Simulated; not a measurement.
**Nearest-neighbour hop of Br vacancy in KBr (Fm-3m), charge state +1**

Consider Br vacancy in KBr (Fm-3m), charge state +1. These are PBE, PAW (plane waves to 420 eV) values and carry that method's errors.

Settings: 64 host sites, the relaxed PBE lattice, the Γ point alone, smearing 0.01 eV, spin-restricted, no image-charge correction. Energies are static. The charge state is imposed; whether it is stable for some Fermi level was not computed. Forms of the defect that were not tried may lie lower.

Barriers: single points on a 2×2×2 k-point mesh shifted by half a step at the bands' geometries.

```csv
Route,Start site over the lowest site run (eV),Hop (Å),Forward barrier (eV),Backward barrier (eV),Neighbours at the start,Neighbours at the saddle,Saddle order,"Forward, on the band's own sampling (eV)"
one Br atom jumps into the vacancy from a nearby Br site,0.00,4.53,0.63,0.63,"2 K at 3.30, 2 K at 3.37, 2 K at 3.42 Å",2 K at 2.99 Å,"not checked, on a symmetry element",0.61
```

Paths come from climbing-image nudged elastic band runs.  A band can be held on a symmetry element, so unchecked saddle points there may be too high.
